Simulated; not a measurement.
**Step by step: energy of forming a diamond cell with a neutral vacancy from graphite**

Subject: the energy of forming a small cell of C (diamond, Fd-3m) with one neutral vacancy from graphite. It holds the cost of the vacancy and that of turning graphite into diamond. Reaction: 7 C (graphite) → cell A. A negative value means that the right-hand side lies lower.

A: a supercell of 8 sites of C (diamond, Fd-3m) with one empty C site amid 4 C; run without spin, so magnetic states, which may lie lower, weren't tried. The vacancies repeat every 3.56 Å and interact strongly, so the result isn't that of an isolated vacancy.

Setting: static, neutral cells (PAW) whose structures rest at the PBE+D3(BJ) level. The program runs with its default PAW set. Other levels take these structures. The lattices are those relaxed with PBE+D3(BJ), so at other levels the solids can be strained, which adds to the spread. The D4 dispersion term computed beside r2SCAN is taken off here; LDA was run without one. Cell A has symmetry P-43m and got no random move, so less symmetric positions, which may lie lower, weren't tried.

Total energies of the cells in eV, at zero smearing width. They compare only within one column; the weights balance every element.

```csv
cell,atoms,weight,r2SCAN,LDA
A: C:V_C,7,+1,-1755.23045,-1695.26047
C (graphite),4,−7/4,-1006.66207,-971.91362
```

r2SCAN: (-1755.23045) − 7/4 × (-1006.66207) = 6.428 eV.

LDA: (-1695.26047) − 7/4 × (-971.91362) = 5.588 eV.

What follows from the r2SCAN value: Per mole of the reaction as written, 6.428 eV × 96.485 = 620.2 kJ.
